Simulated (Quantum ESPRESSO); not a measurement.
A user runs Quantum ESPRESSO on La5BPb3 (P6_3/mcm, 18 atoms in the cell) and asks whether the run is sound. The aim is a self-consistent single point with DFT, LDA (PZ), plane waves, GBRV 1.5 ultrasoft (LDA) pseudopotentials.

Cell that was meant: a = 9.7730 Å, b = 9.7730 Å, c = 6.8426 Å, α = 90.00°, β = 90.00°, γ = 120.00°.

Part of the input:

```fortran
/
&SYSTEM
 ibrav = 0
 nat = 17
 ntyp = 3
 ecutwfc = 40
 ecutrho = 200
```

Log, with long lists cut:

```
     Message from routine setup:
     using ibrav=0 with symmetry is DISCOURAGED, use correct ibrav instead
     G-vector sticks info
   [... lines left out ...]
        k(    4) = (   0.0000000  -0.5773503   0.4760821), wk =   0.6666667
        k(    5) = (  -0.5000000  -0.2886751   0.0000000), wk =   0.1666667
        k(    6) = (  -0.5000000  -0.2886751   0.4760821), wk =   0.3333333

     Dense  grid:   182525 G-vectors     FFT dimensions: (  90,  90,  60)

     Smooth grid:   130553 G-vectors     FFT dimensions: (  75,  75,  54)

     Initial potential from superposition of free atoms

     starting charge     185.7040, renormalised to     186.0000

     negative rho (up, down):  9.097E-01 0.000E+00
     Self-consistent Calculation

     iteration #  1     ecut=    40.00 Ry     beta= 0.70

     negative rho (up, down):  7.860E-01 0.000E+00

     total energy              =   -1851.92967723 Ry
     estimated scf accuracy    <       5.16384762 Ry

     iteration #  2     ecut=    40.00 Ry     beta= 0.70

     negative rho (up, down):  5.881E-01 0.000E+00

     total energy              =   -1847.36380528 Ry
     estimated scf accuracy    <     107.60044276 Ry

     iteration #  3     ecut=    40.00 Ry     beta= 0.70

     negative rho (up, down):  6.100E-01 0.000E+00

     total energy              =   -1853.90188674 Ry
     estimated scf accuracy    <      12.21665303 Ry

   [... 20 blocks of this kind left out ...]

     iteration # 24     ecut=    40.00 Ry     beta= 0.70

     negative rho (up, down):  7.218E-01 0.000E+00

     total energy              =   -1855.42893037 Ry
     estimated scf accuracy    <          3.1E-10 Ry

     iteration # 25     ecut=    40.00 Ry     beta= 0.70

     negative rho (up, down):  7.218E-01 0.000E+00
     End of self-consistent calculation

     the Fermi energy is     9.9554 ev

!    total energy              =   -1855.42893037 Ry
     estimated scf accuracy    <          9.7E-11 Ry
     smearing contrib. (-TS)   =      -0.00239263 Ry
     internal energy E=F+TS    =   -1855.42653774 Ry

     convergence has been achieved in  25 iterations

     negative rho (up, down):  7.218E-01 0.000E+00

     Forces acting on atoms (cartesian axes, Ry/au):

     atom    1 type  1   force =     0.00433016    0.00073875   -0.00718919
     atom    2 type  1   force =    -0.00280486   -0.00338065   -0.00718919
     atom    3 type  1   force =    -0.00280486   -0.00338065    0.00718919
     atom    4 type  1   force =     0.00433016    0.00073875    0.00718919
   [... lines left out ...]
     Total force =     0.043365     Total SCF correction =     0.000036
   [... lines left out ...]

     negative rho (up, down):  7.218E-01 0.000E+00
          total   stress  (Ry/bohr**3)                   (kbar)     P=      -44.36
  -0.00030147   0.00000914   0.00000000          -44.35        1.34        0.00
   0.00000914  -0.00031203   0.00000000            1.34      -45.90        0.00
   0.00000000   0.00000000  -0.00029110            0.00        0.00      -42.82

   JOB DONE.
```

Can these results be used? Check the input.

The run is not sound. The fault is an atom count that does not match the list of atoms. The program trusts the stated count: too many runs off the end of the list, too few drops the atoms past the count, here the last Pb, with only a warning that its line was ignored. To fix it, make the count match the list. The run converged in 25 iterations without an error; against the sound input the pressure goes from -3.88 to -4.44 GPa and the largest force goes from 0.139 to 0.494 eV/Å. The full log also holds: “Warning: card PB   -2.902813507    5.027820480    5.131972500 ignored” and “c_bands:  4 eigenvalues not converged”.

An input that runs soundly differs in these lines (not the only fix; some lines may just follow from the change or write a value another way):
```diff
- nat = 17
+ nat = 18
```

With that input, the run converged in 19 iterations: free energy E − TS -27478.5579 eV; Fermi level (on the code's own zero) 10.58 eV; pressure -3.88 GPa; largest force (vector length) 0.139 eV/Å (DFT, LDA (PZ), plane waves, GBRV 1.5 ultrasoft (LDA) pseudopotentials).

On the sound input: the starting cell comes from a database of computed structures (which also holds hypothetical and non-ambient phases and stackings), without a prior relaxation at this level. Spin-orbit coupling is off. With a pressure of about -4 GPa the cell is away from its equilibrium volume at this level.
